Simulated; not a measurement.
A structure of Y-slab on WTe2 (a run towards one local minimum of the spacing) (WTe2 trigonal-prismatic (1H), a metastable form; with Te of the lower layer towards Y of the upper; layers strained to one cell) off equilibrium:

```xyz
7
Lattice="3.5102 0.0000 0.0000 -1.7551 3.0399 0.0000 0.0000 0.0000 32.9500" Properties=species:S:1:pos:R:3 pbc="T T T"
Te     1.7551     1.0133     9.0000
W      0.0000     2.0266    10.8100
Te     1.7551     1.0133    12.6200
Y      0.0000     2.0266    15.5200
Y      1.7551     1.0133    18.3300
Y      0.0000     2.0266    21.1400
Y      1.7551     1.0133    23.9500
```

All values below come from PBE (plane waves to 420 eV, PAW). No spin–orbit coupling. Its k-point mesh 15×15×1, Fermi–Dirac width 0.05 eV. A dipole correction is on.

### Question
What forces act on the atoms (eV/Å, in the order given)?

### Answer
| atom | Fx | Fy | Fz |
|---|---|---|---|
| Te1 | 0.000 | 0.000 | -0.378 |
| W2 | 0.000 | 0.000 | -0.211 |
| Te3 | 0.000 | 0.000 | 1.027 |
| Y4 | 0.000 | 0.000 | -0.523 |
| Y5 | 0.000 | 0.000 | -0.214 |
| Y6 | 0.000 | 0.000 | 0.201 |
| Y7 | 0.000 | 0.000 | 0.099 |
